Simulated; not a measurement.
**One structure in several materials: (11-20) film, 10 layers, bare**

These are PBE (plane waves to 420 eV, PAW) values and carry that method's errors.

Model cells with vacuum, each cut from its own PBE crystal and relaxed in the symmetry of the start; in-plane lattice held, smallest surface cell. Spin was allowed only where a name says so.

Spin-orbit coupling is left out.

| material | gap (eV) |
|---|---|
| BN (wurtzite, the less common polytype) | [?] |
| GaN (wurtzite) | [?] |
| AlN (wurtzite) | 3.15 |
| SiC (wurtzite, 2H) | 1.79 |

Some entries are withheld; supply them.


- BN (wurtzite, the less common polytype), gap (eV): 4.03
- GaN (wurtzite), gap (eV): 1.68
